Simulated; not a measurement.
**Where PBE holds and where it fails for tetragonal perovskite PbTiO3**

Programs: an electronic-structure code.

```
property                                                       PBE  PBEsol  HSE06  PBE0  reference  PBE less reference
-------------------------------------------------  ---------------  ------  -----  ----  ---------  ------------------
band gap (eV), at the measured cell, all with SOC  1.71 (indirect)    1.67   2.89  3.61          –                   –
electronic dielectric constant ε∞                             6.08    6.98      –     –      6.25*              -2.7 %
dielectric constant ε0 (ions relaxed)                         32.6    61.7      –     –          –                   –
elastic constant C11 (GPa)                                     170     239    196   199       237*               -28 %
elastic constant C33 (GPa)                                    45.5    42.4   46.5  46.6        60*               -24 %
elastic constant C44 (GPa)                                    32.7    54.5   43.0  44.6        69*               -53 %
Voigt–Reuss–Hill bulk modulus (GPa)                           63.0    71.4   68.6  69.6          –                   –
polycrystal shear modulus (GPa)                               38.1    41.2   44.7  45.1          –                   –
Γ–Γ gap (eV), at the measured cell, all with SOC              3.13    3.10   4.72  5.47          –                   –
```

PBE is well off the measurement for the elastic constant C11 (-28 %); elastic constant C33 (-24 %); elastic constant C44 (-53 %).  In between, or not called against an uncorrected reference: high-frequency dielectric constant (-2.7 %). Where no measured value is used, PBE differs from HSE06 by -1.18 eV in the band gap; from PBEsol by -47 % in the static dielectric constant; from HSE06 by -8.2 % in the Voigt–Reuss–Hill bulk modulus; from HSE06 by -14.8 % in the Voigt–Reuss–Hill shear modulus; from HSE06 by -1.59 eV in the direct gap at Γ.

A star marks values at room or unstated temperature without corrections; heat and zero-point motion as a rule enlarge cells and lower moduli and gaps.

Called well off beyond 25 % for the high-frequency dielectric constant (bounds picked here from the quality of each reference); against an uncorrected reference the elastic constant C11 is called beyond 10 % where a correction would as a rule widen the miss, else beyond 20 %; against an uncorrected reference the elastic constant C33 is called beyond 10 % where a correction would as a rule widen the miss, else beyond 20 %; against an uncorrected reference the elastic constant C44 is called beyond 10 % where a correction would as a rule widen the miss, else beyond 20 %.

Spin–orbit coupling is included in the two gap rows and left out of the dielectric and elastic rows; its size isn't shown.

Differences are worked out from the printed values.

The references are measured values: high-frequency dielectric constant temperature unstated, elastic constant C11 room temperature, elastic constant C33 room temperature, elastic constant C44 room temperature.

Unless a row names a cell, each level is at its own relaxed cell. PBE's is far too long along the polar axis (c = 4.78 Å, measured 4.15 Å), so its dielectric and elastic values are those of this overstretched cell.

Density-functional gaps are differences of (generalised) Kohn–Sham levels.

The program's density-functional and Hartree–Fock values are scalar-relativistic unless marked +SOC, with PAW data made under PBE.

References as tabulated in arXiv:0803.1729; He and Franchini (2017), arXiv:1706.08159.
